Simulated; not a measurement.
Take CdSiP2 in the chalcopyrite structure (space group I-42d, No. 122) as the base.

```yaml
crystal:
  lattice:
    - [-2.82205, 2.82205, 5.24998]
    - [2.82205, -2.82205, 5.24998]
    - [2.82205, 2.82205, -5.24998]
  atoms:
    - { symbol: Cd, position: [0.75000, 0.25000, 0.50000] }
    - { symbol: Cd, position: [0.00000, 0.00000, 0.00000] }
    - { symbol: Si, position: [0.25000, 0.75000, 0.50000] }
    - { symbol: Si, position: [0.50000, 0.50000, 0.00000] }
    - { symbol: P, position: [0.16768, 0.12500, 0.54268] }
    - { symbol: P, position: [0.58232, 0.62500, 0.45732] }
    - { symbol: P, position: [0.37500, 0.83232, 0.95732] }
    - { symbol: P, position: [0.87500, 0.41768, 0.04268] }
```

Cartesian axes are those of the cell as printed.

Method: PBEsol, no SOC.

Before the change:

| Item | Value |
|---|---|
| Pressure | 0.00 GPa |
| Hole mass | 0.14 mₑ along c, 0.42 mₑ across (at Γ) |
| Valence-band top at Γ | 0.00, -0.25, -0.25 eV |
| Gap character | direct at Γ |

Now apply this change: uniaxial strain ε_xx = −1.40 %, all other strain components held at zero; the atoms relax in the strained cell.

Q: How does this affect the pressure?

A: The pressure (mean of the normal stresses, compression positive) goes from zero to 1.22 GPa.

Q: What does the calculation give for the hole mass after the change?

A: The hole mass changes from 0.14 mₑ along c, 0.42 mₑ across (at Γ) to 0.15 mₑ along z, 0.42 mₑ across (at Γ).

Q: How does this affect the valence-band top at Γ?

A: The valence-band top at Γ (three highest levels, from the VBM) changes from 0.00, -0.25, -0.25 eV to 0.00, -0.19, -0.27 eV.

Q: How does this affect the energy relative to the base?

A: The energy grows by 1.6 meV/atom.

Q: What does the calculation give for the gap character after the change?

A: The gap character is still direct at Γ.

Effective masses come from finite differences of ±0.01 Å⁻¹. No phonon test of stability was made. Labels are those of the standard path for the cell's own space group.
